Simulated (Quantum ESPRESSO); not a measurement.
Output of a Quantum ESPRESSO run (abridged):

```
     G-vector sticks info
     --------------------
     sticks:   dense  smooth     PW     G-vecs:    dense   smooth      PW
     Sum        5935    5935   1573               302939   302939   41151

     bravais-lattice index     =            2
     lattice parameter (alat)  =      23.2275  a.u.
     unit-cell volume          =    3132.8959 (a.u.)^3
     number of atoms/cell      =           24
     number of atomic types    =            2
     number of electrons       =       312.00
     number of Kohn-Sham states=          187
     kinetic-energy cutoff     =      80.0000  Ry
     charge density cutoff     =     320.0000  Ry
     scf convergence threshold =      1.0E-09
     mixing beta               =       0.7000
     number of iterations used =            8  plain     mixing
     Exchange-correlation= PBESOL
                           (   1   4  10   8   0   0   0)

     crystal axes: (cart. coord. in units of alat)
               a(1) = (  -0.500000   0.000000   0.500000 )
               a(2) = (   0.000000   0.500000   0.500000 )
               a(3) = (  -0.500000   0.500000   0.000000 )

     reciprocal axes: (cart. coord. in units 2 pi/alat)
               b(1) = ( -1.000000 -1.000000  1.000000 )
               b(2) = (  1.000000  1.000000  1.000000 )
               b(3) = ( -1.000000  1.000000 -1.000000 )

     ./Sc.upf
     Pseudo is Norm-conserving + core correction, Zval = 11.0
     Using radial grid of 1642 points,  6 beta functions with:

     ./Ir.upf
     Pseudo is Norm-conserving + core correction, Zval = 17.0
     Using radial grid of 1304 points,  8 beta functions with:

     atomic species   valence    mass     pseudopotential
     Sc               11.00    44.95590     Sc( 1.00)
     Ir               17.00   192.21700     Ir( 1.00)

     48 Sym. Ops., with inversion, found (24 have fractional translation)

     point group O_h (m-3m)
     there are 10 classes
   Cartesian axes

   [... lines left out ...]
        17        Ir     tau(  17) = (  0.7723100  0.4092300  0.4092300  )
        18        Ir     tau(  18) = (  0.8407700  0.8407700  0.4776900  )
        19        Ir     tau(  19) = (  0.4092300  0.7723100  0.4092300  )
        20        Ir     tau(  20) = (  0.8407700  0.8407700  0.8407700  )
        21        Ir     tau(  21) = (  0.4092300  0.4092300  0.4092300  )
        22        Ir     tau(  22) = (  0.8407700  0.4776900  0.8407700  )
        23        Ir     tau(  23) = (  0.4092300  0.4092300  0.7723100  )
        24        Ir     tau(  24) = (  0.4776900  0.8407700  0.8407700  )

     number of k points=     4  Marzari-Vanderbilt smearing, width (Ry)=  0.0073
                       cart. coord. in units 2pi/alat
        k(    1) = (   0.0000000   0.0000000   0.0000000), wk =   0.0740741
        k(    2) = (  -0.3333333   0.3333333  -0.3333333), wk =   0.5925926
        k(    3) = (   0.0000000   0.6666667   0.0000000), wk =   0.4444444
        k(    4) = (   0.6666667  -0.0000000   0.6666667), wk =   0.8888889

     Dense  grid:   302939 G-vectors     FFT dimensions: (  96,  96,  96)

     Initial potential from superposition of free atoms

     starting charge     311.9592, renormalised to     312.0000
     Self-consistent Calculation

     iteration #  1     ecut=    80.00 Ry     beta= 0.70
     Davidson diagonalization with overlap

---- Real-time Memory Report at c_bands before calling an iterative solver
          1199 MiB given to the printing process from OS
          1028 MiB allocation reported by mallinfo(arena+hblkhd)
------------------
     ethr =  1.00E-02,  avg # of iterations =  3.8

     Threshold (ethr) on eigenvalues was too large:
     Diagonalizing with lowered threshold

     Davidson diagonalization with overlap

---- Real-time Memory Report at c_bands before calling an iterative solver
          1463 MiB given to the printing process from OS
          1019 MiB allocation reported by mallinfo(arena+hblkhd)
------------------
     ethr =  7.20E-04,  avg # of iterations =  5.0

     total energy              =   -3384.08464325 Ry
     estimated scf accuracy    <       2.35208733 Ry

     iteration #  2     ecut=    80.00 Ry     beta= 0.70
     Davidson diagonalization with overlap

   [... lines left out ...]
------------------
     ethr =  7.54E-04,  avg # of iterations =  9.2

     total energy              =   -3385.49614142 Ry
     estimated scf accuracy    <       1.14100998 Ry

   [... 11 blocks of this kind left out ...]

     iteration # 15     ecut=    80.00 Ry     beta= 0.70
     Davidson diagonalization with overlap

---- Real-time Memory Report at c_bands before calling an iterative solver
          1601 MiB given to the printing process from OS
          1172 MiB allocation reported by mallinfo(arena+hblkhd)
------------------
     ethr =  1.75E-12,  avg # of iterations =  5.2

     total energy              =   -3385.58936417 Ry
     estimated scf accuracy    <          1.9E-09 Ry

     iteration # 16     ecut=    80.00 Ry     beta= 0.70
     Davidson diagonalization with overlap

---- Real-time Memory Report at c_bands before calling an iterative solver
          1601 MiB given to the printing process from OS
          1172 MiB allocation reported by mallinfo(arena+hblkhd)
------------------
     ethr =  5.98E-13,  avg # of iterations =  6.2
     End of self-consistent calculation

          k = 0.0000 0.0000 0.0000 ( 38013 PWs)   bands (ev):

   -77.8213 -77.8212 -77.8189 -77.8189 -77.8189 -77.8189 -77.8189 -77.8189
   -35.2569 -35.2162 -35.2162 -35.2162 -35.2142 -35.2142 -35.2134 -35.2089
   -35.2089 -35.2089 -35.1852 -35.1852 -34.7902 -34.7902 -34.7902 -34.7495
   [... 21 lines left out ...]

     occupation numbers
     1.0000   1.0000   1.0000   1.0000   1.0000   1.0000   1.0000   1.0000
     1.0000   1.0000   1.0000   1.0000   1.0000   1.0000   1.0000   1.0000
     1.0000   1.0000   1.0000   1.0000   1.0000   1.0000   1.0000   1.0000
   [... 21 lines left out ...]

          k =-0.3333 0.3333-0.3333 ( 37856 PWs)   bands (ev):

   -77.8213 -77.8212 -77.8189 -77.8189 -77.8189 -77.8189 -77.8189 -77.8189
   -35.2517 -35.2314 -35.2195 -35.2195 -35.2123 -35.2123 -35.2109 -35.2032
   -35.2032 -35.2000 -35.1888 -35.1888 -34.7925 -34.7925 -34.7857 -34.7600
   [... 21 lines left out ...]

     occupation numbers
     1.0000   1.0000   1.0000   1.0000   1.0000   1.0000   1.0000   1.0000
     1.0000   1.0000   1.0000   1.0000   1.0000   1.0000   1.0000   1.0000
     1.0000   1.0000   1.0000   1.0000   1.0000   1.0000   1.0000   1.0000
   [... 21 lines left out ...]

   [... 2 blocks of this kind left out ...]

     the Fermi energy is    13.8999 ev

!    total energy              =   -3385.58936417 Ry
     estimated scf accuracy    <          5.1E-12 Ry
     smearing contrib. (-TS)   =      -0.00229174 Ry
     internal energy E=F+TS    =   -3385.58707244 Ry

     The total energy is F=E-TS. E is the sum of the following terms:
     one-electron contribution =   -1231.96980578 Ry
     hartree contribution      =     725.11020313 Ry
     xc contribution           =    -600.00265287 Ry
     ewald contribution        =   -2278.72481692 Ry

     convergence has been achieved in  16 iterations

     Forces acting on atoms (cartesian axes, Ry/au):

     atom    1 type  1   force =    -0.00000000   -0.00000000    0.00000000
     atom    2 type  1   force =    -0.00000000   -0.00000000   -0.00000000
     atom    3 type  1   force =    -0.00000000   -0.00000000    0.00000000
   [... lines left out ...]
     atom   12 type  1   force =    -0.00000000    0.00195544   -0.00000000
     atom   13 type  1   force =     0.00195544    0.00000000    0.00000000
     atom   14 type  1   force =     0.00195544    0.00000000   -0.00000000
     atom   15 type  1   force =    -0.00195544    0.00000000    0.00000000
     atom   16 type  1   force =    -0.00195544    0.00000000    0.00000000
     atom   17 type  2   force =     0.00070033    0.00070033   -0.00070033
     atom   18 type  2   force =    -0.00070033    0.00070033   -0.00070033
     atom   19 type  2   force =    -0.00070033   -0.00070033   -0.00070033
     atom   20 type  2   force =     0.00070033   -0.00070033   -0.00070033
     atom   21 type  2   force =    -0.00070033    0.00070033    0.00070033
     atom   22 type  2   force =     0.00070033    0.00070033    0.00070033
     atom   23 type  2   force =     0.00070033   -0.00070033    0.00070033
     atom   24 type  2   force =    -0.00070033   -0.00070033    0.00070033

     Total force =     0.007593     Total SCF correction =     0.000009

          total   stress  (Ry/bohr**3)                   (kbar)     P=      -36.82
  -0.00025030   0.00000000  -0.00000000          -36.82        0.00       -0.00
   0.00000000  -0.00025030   0.00000000            0.00      -36.82        0.00
  -0.00000000   0.00000000  -0.00025030           -0.00        0.00      -36.82

   JOB DONE.
```

Q: Reconstruct the input of this run.

A: Other spellings and defaults could give the same log, and not every line can be read from it. The input that was run (DFT, PBEsol, plane waves, PseudoDojo standard norm-conserving (PBESOL) pseudopotentials):

```fortran
&CONTROL
    calculation = 'scf',
    prefix = 'Sc2Ir',
    outdir = './tmp',
    pseudo_dir = './',
    verbosity = 'high',
    tprnfor = .true.,
    tstress = .true.,
/
&SYSTEM
    ibrav = 2,
    celldm(1) = 23.22747417,
    nat = 24,
    ntyp = 2,
    ecutwfc = 80,
    occupations = 'smearing',
    smearing = 'cold',
    degauss = 0.0073499,
/
&ELECTRONS
    conv_thr = 1.0d-9,
    mixing_beta = 0.7,
/
ATOMIC_SPECIES
Sc    44.9559  Sc.upf
Ir   192.2170  Ir.upf
ATOMIC_POSITIONS {crystal}
Sc    0.12500000    0.62500000    0.62500000
Sc    0.62500000    0.62500000    0.12500000
Sc    0.62500000    0.12500000    0.62500000
Sc    0.62500000    0.62500000    0.62500000
Sc    0.81155000    0.81155000    0.18845000
Sc    0.06155000    0.06155000    0.43845000
Sc    0.18845000    0.18845000    0.81155000
Sc    0.43845000    0.43845000    0.06155000
Sc    0.18845000    0.81155000    0.81155000
Sc    0.43845000    0.06155000    0.06155000
Sc    0.81155000    0.18845000    0.18845000
Sc    0.06155000    0.43845000    0.43845000
Sc    0.81155000    0.18845000    0.81155000
Sc    0.06155000    0.43845000    0.06155000
Sc    0.18845000    0.81155000    0.18845000
Sc    0.43845000    0.06155000    0.43845000
Ir    0.77231000    0.40923000    0.40923000
Ir    0.84077000    0.84077000    0.47769000
Ir    0.40923000    0.77231000    0.40923000
Ir    0.84077000    0.84077000    0.84077000
Ir    0.40923000    0.40923000    0.40923000
Ir    0.84077000    0.47769000    0.84077000
Ir    0.40923000    0.40923000    0.77231000
Ir    0.47769000    0.84077000    0.84077000
K_POINTS {automatic}
3 3 3  0 0 0
```

The starting cell comes from a database of computed structures (which also holds hypothetical and non-ambient phases and stackings), without a prior relaxation at this level. Spin polarisation is off. With a pressure of about -4 GPa the cell is away from its equilibrium volume at this level.
